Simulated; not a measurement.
SiO2, pressure series

The parent structure is SiO2 (space group C222_1, No. 20).

```cif
data_O8Si4
_chemical_formula_sum 'Si4 O8'
_space_group_name_H-M_alt 'P 1'
_space_group_IT_number 1
_cell_length_a 5.07577
_cell_length_b 5.07577
_cell_length_c 8.32954
_cell_angle_alpha 90.000
_cell_angle_beta 90.000
_cell_angle_gamma 121.063
loop_
_space_group_symop_operation_xyz
  'x, y, z'
loop_
_atom_site_label
_atom_site_type_symbol
_atom_site_fract_x
_atom_site_fract_y
_atom_site_fract_z
_atom_site_occupancy
Si1 Si 0.74160 0.41308 0.06273 1
Si2 Si 0.25840 0.58692 0.56273 1
Si3 Si 0.41308 0.74160 0.93727 1
Si4 Si 0.58692 0.25840 0.43727 1
O1 O 0.53724 0.10445 0.95738 1
O2 O 0.46276 0.89555 0.45738 1
O3 O 0.67591 0.67591 0.00000 1
O4 O 0.32409 0.32409 0.50000 1
O5 O 0.89555 0.46276 0.54262 1
O6 O 0.10445 0.53724 0.04262 1
O7 O 0.34441 0.65559 0.75000 1
O8 O 0.65559 0.34441 0.25000 1
```

Cell and atoms are relaxed at each pressure.

Level of theory: PBEsol, scalar-relativistic without spin-orbit coupling.

```tsv
P (GPa)	V (Å³/atom)
0.30	15.024
0.70	14.695
1.50	14.139
3.00	13.372
5.00	12.651
10.00	11.520
```

Q: Fit a third-order Birch–Murnaghan equation of state.

A: Least squares on P(V) = (3B₀/2)[(V₀/V)^(7/3) − (V₀/V)^(5/3)]·[1 + (3/4)(B₀′ − 4)((V₀/V)^(2/3) − 1)] gives V₀ = 15.34 Å³/atom, B₀ = 14 GPa and B₀′ = 6.6.

Load acts through the strain it causes; cell and atoms are relaxed under it. Whether these cells are dynamically stable was not tested. Competing high-pressure phases were not computed. The base started in P2_1 and relaxed to C222_1 at this level.
